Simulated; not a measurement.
Take ScAl3 in the Cu3Au type structure (space group Pm-3m, No. 221; a = 4.072 Å; relaxed with 0.1 eV smearing) as the base. Axes: x, y, z lie along the cube axes.

Level of theory: PBEsol, PAW, 420 eV (no spin-orbit coupling).

Base values:

The shortest interatomic distance comes out as 2.880 Å.

Perturbation: the cell is compressed by 1.80 % along z with no lateral relaxation; the atoms relax in the strained cell.

**Question.** Estimate the effect on the stress.

**Answer.** The stress (xx, yy, zz, yz, xz, xy; compression positive) is (0.8, 0.8, 3.6, 0.0, 0.0, 0.0) GPa.

**Question.** What does the calculation give for the energy relative to the base after the change?

**Answer.** The energy goes up by 3.3 meV/atom.

**Question.** Predict the new shortest interatomic distance.

**Answer.** The shortest interatomic distance decreases by 0.026 Å to 2.854 Å.

No phonon test of stability was made. All final runs are without spin polarisation.
